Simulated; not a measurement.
**What uniaxial strain ε_zz = +3.00 % does to SrCl2**

Consider SrCl$_{2}$ in the fluorite structure (space group Fm-3m, No. 225; a = 7.041 Å). Axes: x, y, z lie along the cube axes.

One thing is altered: the cell is stretched by 3.00 % along z with no lateral relaxation; the atoms relax in the strained cell.

Computed with PBE (plane waves to 420 eV, PAW, no SOC). Settings: 8×8×8 k-points, 0.05 eV Fermi–Dirac smearing.

```json
[
 {"quantity": "volume per atom", "base": "29.09 Å³", "changed": "29.96 Å³", "shift": "+0.87 Å³"},
 {"quantity": "space group", "base": "Fm-3m (No. 225)", "changed": "I4/mmm (No. 139)", "shift": "–"},
 {"quantity": "shortest interatomic distance", "base": "3.049 Å", "changed": "3.080 Å", "shift": "+0.031 Å"},
 {"quantity": "energy relative to the base (free energy F)", "base": "0 meV/atom", "changed": "+5.2 meV/atom", "shift": "+5.2 meV/atom"},
 {"quantity": "pressure (mean of the normal stresses, compression positive)", "base": "0.00 GPa", "changed": "-0.92 GPa", "shift": "-0.92 GPa"},
 {"quantity": "band gap", "base": "5.24 eV", "changed": "5.04 eV", "shift": "-0.20 eV"},
 {"quantity": "gap character", "base": "–", "changed": "indirect, X → Γ", "shift": "–"},
 {"quantity": "smallest direct gap", "base": "5.52 eV", "changed": "5.34 eV", "shift": "-0.18 eV"},
 {"quantity": "electron mass", "base": "0.38 mₑ (at Γ)", "changed": "0.35 mₑ along z, 0.42 mₑ across (at Γ)", "shift": "–"},
 {"quantity": "valley order (the lowest conduction-band minima on the path, energy above the VBM, named in the base's zone)", "base": "–", "changed": "Γ 5.04 eV; X along [100] 5.46 eV; X along [001] 5.47 eV", "shift": "–"},
 {"quantity": "stress (xx, yy, zz, yz, xz, xy; compression positive)", "base": "–", "changed": "(-0.46, -0.46, -1.85, 0.00, 0.00, 0.00) GPa", "shift": "–"}
]
```

Final structure:

```yaml
crystal:
  lattice:
    - [0.00000, 3.52050, 3.62612]
    - [3.52050, 0.00000, 3.62612]
    - [3.52050, 3.52050, 0.00000]
  atoms:
    - { symbol: Sr, position: [0.00000, 0.00000, 0.00000] }
    - { symbol: Cl, position: [0.25000, 0.25000, 0.25000] }
    - { symbol: Cl, position: [0.75000, 0.75000, 0.75000] }
```

Effective masses come from finite differences of ±0.01 Å⁻¹. Stability against distortions was not tested. k-point labels follow each cell's own Brillouin zone.

The program is a first-principles code.
